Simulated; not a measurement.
System: Al-vacancy pair (Al on one host Ta site, one Ta site vacant) in epsilon TaN (neutral cell). Calculation: PBE, PAW (plane waves to 420 eV).

72-site cell at the relaxed PBE lattice, a 2×2×2 k-point mesh shifted by half a step along c, smearing 0.10 eV, spin-restricted, no finite-size correction. Energies are static. Spin-orbit coupling is left out. Forms of the defect that were not tried may lie lower.

Barriers: single points on a 3×3×3 k-point mesh shifted by half a step along c at the bands' geometries.

Relaxed starting cell (atoms counted from 1):

```yaml
crystal:
  lattice:
    - [10.45455, 0.00000, 0.00000]
    - [-5.22727, 9.05390, 0.00000]
    - [0.00000, 0.00000, 8.76422]
  atoms:
    - { symbol: Al, position: [0.99944, 0.99986, 0.96221] }
    - { symbol: Ta, position: [0.99944, 0.99987, 0.65788] }
    - { symbol: Ta, position: [0.99944, 0.50164, 0.00083] }
    - { symbol: Ta, position: [0.99944, 0.50120, 0.33269] }
    - { symbol: Ta, position: [0.99944, 0.50084, 0.66670] }
    - { symbol: Ta, position: [0.50121, 0.99986, 0.00083] }
    - { symbol: Ta, position: [0.50078, 0.99986, 0.33269] }
    - { symbol: Ta, position: [0.50041, 0.99986, 0.66670] }
    - { symbol: Ta, position: [0.49767, 0.49809, 0.00083] }
    - { symbol: Ta, position: [0.49809, 0.49852, 0.33269] }
    - { symbol: Ta, position: [0.49846, 0.49889, 0.66669] }
    - { symbol: Ta, position: [0.33359, 0.16417, 0.16975] }
    - { symbol: Ta, position: [0.33207, 0.16502, 0.49755] }
    - { symbol: Ta, position: [0.33057, 0.16561, 0.83369] }
    - { symbol: Ta, position: [0.33277, 0.66653, 0.16614] }
    - { symbol: Ta, position: [0.33277, 0.66653, 0.50035] }
    - { symbol: Ta, position: [0.33277, 0.66653, 0.83353] }
    - { symbol: Ta, position: [0.83513, 0.16971, 0.16975] }
    - { symbol: Ta, position: [0.83428, 0.16733, 0.49755] }
    - { symbol: Ta, position: [0.83370, 0.16524, 0.83369] }
    - { symbol: Ta, position: [0.82959, 0.66570, 0.16975] }
    - { symbol: Ta, position: [0.83197, 0.66723, 0.49755] }
    - { symbol: Ta, position: [0.83405, 0.66874, 0.83369] }
    - { symbol: Ta, position: [0.16375, 0.33402, 0.16975] }
    - { symbol: Ta, position: [0.16460, 0.33249, 0.49755] }
    - { symbol: Ta, position: [0.16518, 0.33098, 0.83369] }
    - { symbol: Ta, position: [0.16928, 0.83555, 0.16975] }
    - { symbol: Ta, position: [0.16690, 0.83470, 0.49755] }
    - { symbol: Ta, position: [0.16482, 0.83412, 0.83369] }
    - { symbol: Ta, position: [0.66611, 0.33320, 0.16614] }
    - { symbol: Ta, position: [0.66611, 0.33320, 0.50035] }
    - { symbol: Ta, position: [0.66611, 0.33320, 0.83353] }
    - { symbol: Ta, position: [0.66528, 0.83001, 0.16975] }
    - { symbol: Ta, position: [0.66681, 0.83239, 0.49755] }
    - { symbol: Ta, position: [0.66831, 0.83448, 0.83369] }
    - { symbol: N, position: [0.18279, 0.99986, 0.00635] }
    - { symbol: N, position: [0.19924, 0.99986, 0.33073] }
    - { symbol: N, position: [0.19402, 0.99986, 0.66344] }
    - { symbol: N, position: [0.19427, 0.49871, 0.00005] }
    - { symbol: N, position: [0.19603, 0.50205, 0.33302] }
    - { symbol: N, position: [0.19494, 0.49970, 0.66705] }
    - { symbol: N, position: [0.69789, 0.99986, 0.00186] }
    - { symbol: N, position: [0.69785, 0.99986, 0.33249] }
    - { symbol: N, position: [0.69542, 0.99986, 0.66688] }
    - { symbol: N, position: [0.69542, 0.50102, 0.00005] }
    - { symbol: N, position: [0.69384, 0.49768, 0.33302] }
    - { symbol: N, position: [0.69510, 0.50003, 0.66705] }
    - { symbol: N, position: [0.30098, 0.30141, 0.00185] }
    - { symbol: N, position: [0.30102, 0.30145, 0.33249] }
    - { symbol: N, position: [0.30346, 0.30389, 0.66688] }
    - { symbol: N, position: [0.30345, 0.80503, 0.00006] }
    - { symbol: N, position: [0.30503, 0.80327, 0.33302] }
    - { symbol: N, position: [0.30377, 0.80437, 0.66705] }
    - { symbol: N, position: [0.80460, 0.30387, 0.00006] }
    - { symbol: N, position: [0.80284, 0.30545, 0.33301] }
    - { symbol: N, position: [0.80394, 0.30420, 0.66705] }
    - { symbol: N, position: [0.81608, 0.81651, 0.00636] }
    - { symbol: N, position: [0.79963, 0.80005, 0.33073] }
    - { symbol: N, position: [0.80485, 0.80528, 0.66343] }
    - { symbol: N, position: [0.99943, 0.18322, 0.00635] }
    - { symbol: N, position: [0.99944, 0.19967, 0.33073] }
    - { symbol: N, position: [0.99944, 0.19445, 0.66343] }
    - { symbol: N, position: [0.99944, 0.69832, 0.00185] }
    - { symbol: N, position: [0.99944, 0.69827, 0.33249] }
    - { symbol: N, position: [0.99944, 0.69584, 0.66689] }
    - { symbol: N, position: [0.49828, 0.19470, 0.00006] }
    - { symbol: N, position: [0.50163, 0.19646, 0.33302] }
    - { symbol: N, position: [0.49927, 0.19536, 0.66705] }
    - { symbol: N, position: [0.50059, 0.69585, 0.00006] }
    - { symbol: N, position: [0.49725, 0.69427, 0.33302] }
    - { symbol: N, position: [0.49960, 0.69553, 0.66705] }
```

End state 1 differs by these moves (Å; atoms that move under 0.08 Å are left out):

```csv
atom,element,Δx,Δy,Δz
1,Al,0.00,0.00,3.59
2,Ta,0.00,0.00,0.16
36,N,0.17,0.00,-0.03
37,N,-0.17,0.00,-0.03
57,N,-0.09,-0.15,-0.03
58,N,0.09,0.15,-0.03
60,N,-0.09,0.15,-0.03
61,N,0.09,-0.15,-0.03
```

**Question.** Predict the forward and backward barriers to end state 1 from PBE, PAW.

**Answer.** forward 1.97 eV, backward 1.97 eV; at the saddle point atom 1 has neighbours 2 N at 2.35, 2 N at 2.37, 2 N at 2.48; 2 Ta at 2.96, Ta at 3.01, Ta at 3.02 Å. The saddle point's order was not checked, and it lies on a symmetry element of the cell, where a band can be held.
